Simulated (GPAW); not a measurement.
**A self-consistent single point of CaSe (Fm-3m, 2 atoms in the cell) with GPAW**

Computed with PBE, GPAW PAW datasets PBE (gpaw-data 1.0.1) (plane waves; GPAW).

Input:

```python
from ase import Atoms
from ase.units import GPa
from gpaw import GPAW, PW, FermiDirac

atoms = Atoms(['Ca', 'Se'],
              cell=[[0.000000, 3.040041, 3.040041],
                    [3.040041, 0.000000, 3.040041],
                    [3.040041, 3.040041, 0.000000]],
              scaled_positions=[[0.000000, 0.000000, 0.000000],
                                [0.500000, 0.500000, 0.500000]],
              pbc=True)

calc = GPAW(mode=PW(550),
            xc='PBE',
            kpts={'size': (6, 6, 6), 'gamma': True},
            occupations=FermiDirac(0.0),
            nbands=-8,
            convergence={'forces': 0.001, 'bands': -6},
            symmetry={'symmorphic': False, 'tolerance': 0.0005},
            maxiter=150)

atoms.calc = calc

energy = atoms.get_potential_energy()
print('Energy (eV):', round(energy, 6))
forces = atoms.get_forces()
print('Forces (eV/Ang):')
print(forces.round(5))
stress = atoms.get_stress()
print('Stress (GPa, Voigt):', (stress / GPa).round(4))
```

Log, with long lists cut:

```
Input parameters:
  convergence: {bands: -6,
                forces: 0.001}
  kpts: {gamma: True,
         size: (6, 6, 6)}
  maxiter: 150
  mode: {ecut: 550.0,
         name: pw}
  nbands: -8
  occupations: {fixmagmom: False,
                name: fermi-dirac,
                width: 0.0}
  symmetry: {symmorphic: False,
             tolerance: 0.0005}
  xc: PBE

species:
  Ca:
    name: Calcium
    Z: 20.0
    valence: 10
    core: 10
    charge: 0.0
    file: Ca.PBE.gz

    # Using partial waves for Ca as LCAO basis

  Se:
    name: Selenium
    Z: 34.0
    valence: 6
    core: 28
    charge: 0.0
    file: Se.PBE.gz

    # Using partial waves for Se as LCAO basis

Reference energy: -84614.401363  # eV

Spin-paired calculation

Convergence criteria:
 Maximum [total energy] change in last 3 cyles: 0.0005 eV / valence electron
 Maximum integral of absolute [dens]ity change: 0.0001 electrons / valence electron
 Maximum integral of absolute [eigenst]ate change: 4e-08 eV^2 / valence electron
 Maximum change in the atomic [forces] across last 2 cycles: 0.001 eV/Ang OR
Maximum error relative to the maximum force is below inf
 Maximum number of scf [iter]ations: 150

Symmetries present (total): 48
Symmetries with fractional translations: 0
216 k-points: 6 x 6 x 6 Monkhorst-Pack grid + [1/12,1/12,1/12]
16 k-points in the irreducible part of the Brillouin zone
       k-points in crystal coordinates                weights
   0:     0.00000000    0.00000000    0.00000000          1/216
   1:     0.16666667    0.16666667    0.00000000          6/216
   2:     0.16666667    0.16666667    0.16666667          8/216
   [... 7 lines left out ...]
          ...
  15:     0.50000000    0.50000000    0.50000000          4/216

Wave functions: Plane wave expansion
  Cutoff energy: 550.000 eV
  Number of coefficients (min, max): 1634, 1676
  Pulay-stress correction: 0.000000 eV/Ang^3 (de/decut=0.000000)

Occupation numbers: # Zero width

Eigensolver

Densities:
  Coarse grid: 24*24*24 grid
  Fine grid: 48*48*48 grid
  Total Charge: 0.000000

Density mixing:
  Method: separate
  Backend: pulay
  Linear mixing parameter: 0.05
  old densities: 5
  Damping of long wavelength oscillations: 50

Hamiltonian:
  XC and Coulomb potentials evaluated on a 48*48*48 grid
  External potential:
    NoExternalPotential

XC parameters: PBE with 2 nearest neighbor stencil

Number of atoms: 2
Number of atomic orbitals: 9
Number of bands in calculation: 16
Number of valence electrons: 16
Bands to converge: 10

Density initialized from atomic densities
  9 bands from LCAO basis set
  7 bands from random numbers

Atomic positions and initial magnetic moments

Positions:
   0 Ca     0.000000    0.000000    0.000000    ( 0.0000,  0.0000,  0.0000)
   1 Se     3.040041    3.040041    3.040041    ( 0.0000,  0.0000,  0.0000)

Unit cell:
           periodic     x           y           z      points  spacing
  1. axis:    yes    0.000000    3.040041    3.040041    24     0.1463
  2. axis:    yes    3.040041    0.000000    3.040041    24     0.1463
  3. axis:    yes    3.040041    3.040041    0.000000    24     0.1463

  Lengths:   4.299267   4.299267   4.299267
  Angles:   60.000000  60.000000  60.000000

Effective grid spacing dv^(1/3) = 0.1596

     iter     time        total  log10-change:
                         energy   eigst   dens  force
iter:   1 --:--:--    -9.544007   +1.43
iter:   2 --:--:--    -9.588232   +0.20  -1.19
iter:   3 --:--:--    -9.523882   -0.33  -1.22
iter:   4 --:--:--    -9.534142   -0.89  -1.49
iter:   5 --:--:--    -9.554980   -1.55  -1.60
iter:   6 --:--:--    -9.547403   -1.47  -2.17
iter:   7 --:--:--    -9.547325c  -2.20  -2.96
iter:   8 --:--:--    -9.547248c  -2.84  -3.03
iter:   9 --:--:--    -9.547238c  -3.61  -3.52
iter:  10 --:--:--    -9.547238c  -4.57  -3.54
iter:  11 --:--:--    -9.547239c  -5.36  -3.57
iter:  12 --:--:--    -9.547239c  -6.07  -4.21c
iter:  13 --:--:--    -9.547239c  -6.85  -4.71c
iter:  14 --:--:--    -9.547239c  -7.75c -4.97c
iter:  15 --:--:--    -9.547239c  -8.56c -5.09c -23.83c

Converged after 15 iterations.

Dipole moment: (-0.000000, 0.000000, 0.000000) |e|*Ang

Energy contributions relative to reference atoms: (reference = -84614.401363)

Kinetic:         +8.170215
Potential:       -6.818238
External:        +0.000000
XC:             -10.355660
Entropy (-ST):   +0.000000
Local:           -0.543556
SIC:             +0.000000
--------------------------
Free energy:     -9.547239
Extrapolated:    -9.547239

Showing only first 2 kpts
 Kpt  Band  Eigenvalues  Occupancy
  0     6      3.78057    2.00000
  0     7      3.78057    2.00000
  0     8      6.71014    0.00000
  0     9      7.49860    0.00000

  1     6      3.46184    2.00000
  1     7      3.46184    2.00000
  1     8      7.02095    0.00000
  1     9      7.53972    0.00000

Fermi level: 4.88941

Gap: 2.218 eV
Transition (v -> c):
  (s=0, k=0, n=7, [0.00, 0.00, 0.00]) -> (s=0, k=12, n=8, [0.50, 0.50, 0.00])
Direct/indirect transitions are different
Direct gap: 2.930 eV
Transition at: (s=0, k=0, n=7, [0.00, 0.00, 0.00])
Energy (eV): -9.547239

Forces in eV/Ang:
  0 Ca   -0.00000    0.00000   -0.00000
  1 Se    0.00000    0.00000    0.00000

Stress tensor:
     0.015146     0.000000     0.000000
     0.000000     0.015146    -0.000000
     0.000000    -0.000000     0.015146
Stress (GPa, Voigt): [ 2.4266  2.4266  2.4266 -0.      0.      0.    ]
```

The run converged in 15 iterations. GPAW prints stress with tension positive.

The starting cell comes from a database of computed structures (which also holds hypothetical and non-ambient phases and stackings), without a prior relaxation at this level. Its lattice was rescaled by a random factor within 2.5 % of one.
